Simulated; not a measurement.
# Al2CdS4: energy against strain

Al2CdS4 (I-4, 22.109 Å³/atom and stress up to 0.01 GPa in the relaxed cell, c along z) under an equal strain ε in the (001) plane with the normal axis free, as in a coherent film. PBEsol in a plane-wave DFT program (PAW, default set), 420 eV, 9×9×9 Γ-centred mesh, Fermi-Dirac smearing 0.05 eV; ions are relaxed, or left where forces stay under 0.02 eV/Å, within the symmetry of each cell.

Here s stands for strain and y for E less E0.

```
strain (%)  E less E0 (meV/atom)
----------  --------------------
-3.00                          ?
-1.50                       1.48
-0.75                       0.37
0.00                        0.00
0.75                        0.34
1.50                        1.34
```

### Question
Fit y against s with a parabola, and predict the withheld value at s = -3.00.

### Answer
Least squares gives y = 0.002 - 0.0413·s + 0.6260·s². Residuals (row less fit): 0.008, -0.015, -0.002, 0.017, -0.009; standard error 0.018 (degrees of freedom: 2). The quadratic coefficient over the volume, 0.6260 meV × 10⁴ × 0.1602 / 22.109 Å³, is the biaxial elastic modulus of this plane = 45.4 ± 0.6 GPa (± standard error of the fit, which holds the terms cut off). At the withheld row, y = 0.002 - 0.0413 × (-3.00) + 0.6260 × (-3.00)² = 5.760 meV/atom. The calculation gives 6.16 meV/atom, 0.400 meV/atom above the prediction (6.5 % of the range of y in the table). The row lies outside the fitted rows, so this is an extrapolation. From the scatter of the fitted rows alone, a prediction at this place has a standard error of 0.074 meV/atom, so the miss is 5.4 times that.

A polynomial of degree 3 through the 8 other runs of the series gives 6.13 there, so most of the miss is curvature that the fit leaves out. The relaxation started from a cell with rounded lattice constants (a = 5.55 Å, c = 10.3 Å), not necessarily measured ones; how the structure stands against other phases or cation orders wasn't checked. Rows are the converged runs of the series near zero and its far end; series whose fitted rows scatter by over a few per cent of the range, as at a crossing or softening among them, aren't shown in this form, nor equations of state whose B0' disagrees with the runs' pressures. Most that stay on the fit to the last digits aren't either.
